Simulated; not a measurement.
## MoSi2 (space group P6_222, No. 180; a cell from a computed database, its experimental status unchecked)

```xyz
9
Lattice="4.6134 0.0000 0.0000 -2.3067 3.9953 0.0000 0.0000 0.0000 6.6094" Properties=species:S:1:pos:R:3 pbc="T T T"
Si    -1.1720     3.3402     5.5078
Si     1.1347     0.6551     1.1016
Si     0.0000     1.3103     3.3047
Si     3.4786     0.6551     5.5078
Si     1.1720     3.3402     1.1016
Si     2.3067     2.6850     3.3047
Mo     2.3067     0.0000     3.3047
Mo     1.1533     1.9976     5.5078
Mo    -1.1533     1.9976     1.1016
```

Method: DFT with PBE, PAW potentials and a 420 eV plane-wave cutoff, spin-orbit coupling left out, earlier PAW set. Γ-centred 8×8×5 mesh, Fermi–Dirac width 0.05 eV.

| Item | Value |
|---|---|
| Volume per atom | 13.54 Å³ |
| Density | 6.22 g/cm³ |
| Band gap | 0.06 eV, indirect, L → M |
| Total energy | -2076.359 eV/atom (σ→0; compares only within this code and set-up) |

Stability against distortions was not tested. The zero or small gap of MoSi2 can change with the level of theory.
